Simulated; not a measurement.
PBE against r2SCAN: PbF2, pressure 9 GPa

Start from PbF$_{2}$ in the fluorite structure (space group Fm-3m, No. 225; a = 6.001 Å).

(Cell as relaxed with PBE.)

Levels (PAW): PBE (420 eV, no spin-orbit coupling); r2SCAN (500 eV, no SOC).

Each level relaxes its own structure.

```tsv
base	PBE	r2SCAN
volume per atom	18.01 Å³	17.30 Å³
lattice parameter a	600.1 pm	592.1 pm
band gap	4.42 eV	4.93 eV
```

It is then changed as follows: cell and atoms relaxed at a pressure of 9 GPa.

```
quantity                         PBE      r2SCAN
-------------------  ---------------  ----------
lattice parameter a         579.4 pm  (withheld)
band gap                     4.39 eV  (withheld)
gap character        indirect, W → X  (withheld)
```

Q: Predict the r2SCAN column.

A: 
- lattice parameter a, r2SCAN: 574.0 pm
- band gap, r2SCAN: 4.86 eV
- gap character, r2SCAN: indirect, W → Γ–X (86 % along)

PBE's lattice parameter a lies 5.45 pm above r2SCAN's (1.0 %); PBE's band gap lies 0.47 eV below r2SCAN's; they disagree on the gap character. Neither level is exact; r2SCAN is the comparison here, not a measurement.

Spin-orbit coupling, missing from the scalar runs, can matter with Pb. Load acts through the strain it causes; cell and atoms are relaxed under it. No phonon test of stability was made. No other phases were tried under pressure.
